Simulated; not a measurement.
Consider W-vacancy pair (W on one host Cu site, one Cu site vacant) in fcc Cu, neutral cell. The step: the W atom itself jumps into the vacancy (W-vacancy distance between ideal sites 2.57 Å throughout); the atom moves 2.40 Å along (0.00, 0.47, 0.47) of the unit cell; the moving atom starts with neighbours 4 Cu at 2.56, 2 Cu at 2.59, 4 Cu at 2.62, Cu at 2.63 Å and ends with 4 Cu at 2.56, 2 Cu at 2.59, 4 Cu at 2.62, Cu at 2.63 Å. A PBE band (plane-wave PAW, a 2×2×2 k-point mesh shifted by half a step, 32 host sites, 22 SCF runs with any check of the saddle's order, static, no finite-size correction) gives a forward barrier of 1.17 eV. The saddle point's order was not checked, and it lies on a symmetry element of the cell, where a band can be held. Forms of the defect that were not tried may lie lower. The start lies 0.056 eV above the lowest site run (PBE).

Single points at the band's start and saddle point can refine it. Rough cost of one point, in units of the band's mean SCF on the same machine:

```tsv
Level	Cost of one point
PBE, a 4×4×4 k-point mesh shifted by half a step	about 8
r2SCAN at 500 eV, a 2×2×2 k-point mesh shifted by half a step	about 3
```

Which of these move the barrier by more than 0.1 eV, and how far does each move it?

PBE, a 4×4×4 k-point mesh shifted by half a step: -0.13 eV; r2SCAN at 500 eV, a 2×2×2 k-point mesh shifted by half a step: +0.07 eV. Each functional is compared with PBE at the same k-points.

The program is a code for electronic structure.
